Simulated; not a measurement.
## InAgTe2: response to strain

Start from InAgTe$_{2}$ in the chalcopyrite structure (space group I-42d, No. 122; a = 6.569 Å, c = 13.003 Å). Axes: x, y, z lie along a, b, c of the conventional cell.

Strains are applied to the cell and any free atomic positions relax; under biaxial strain the out-of-plane vector relaxes too.

Method: PBE/PAW, no SOC.

Notes on the quantities. band gap: uncertain: the Fermi level lies in a band; the base alone; energy relative to the base: free energy F.

```csv
case,band gap,energy relative to the base,shortest interatomic distance
base,0.05 eV,0 meV/atom,281.4 pm
"biaxial strain −3.82 %, plane normal [001], relaxed out of plane",zero,+13 meV/atom,278.1 pm
"biaxial strain +0.84 %, plane normal [001], relaxed out of plane",zero,+0.6 meV/atom,282.1 pm
"biaxial strain +2.41 %, plane normal [001], relaxed out of plane",zero,+4.5 meV/atom,283.7 pm
uniaxial strain ε_xx = −5.02 %,0.11 eV,+14 meV/atom,275.9 pm
uniaxial strain ε_xx = +1.55 %,zero,?,?
uniaxial strain ε_yy = −5.48 %,0.11 eV,+16 meV/atom,275.4 pm
uniaxial strain ε_yy = +0.78 %,zero,+0.3 meV/atom,282.2 pm
uniaxial strain ε_zz = +0.46 %,zero,+0.1 meV/atom,281.8 pm
tensor shear ε_xy = +2.18 %,0.10 eV,+3.9 meV/atom,280.7 pm
```

Task: Complete the table.

Result: 
- uniaxial strain ε_xx = +1.55 %, energy relative to the base: +1.3 meV/atom
- uniaxial strain ε_xx = +1.55 %, shortest interatomic distance: 283.0 pm

The mesh was chosen for an insulator and is coarse for the gapless case. Spin-orbit coupling, missing from the scalar runs, can matter with Te. No phonon test of stability was made. All final runs are without spin polarisation. Gaps under 0.05 eV, about the width of the smearing, are given as zero. The zero or small gap of InAgTe2 can change with the level of theory.
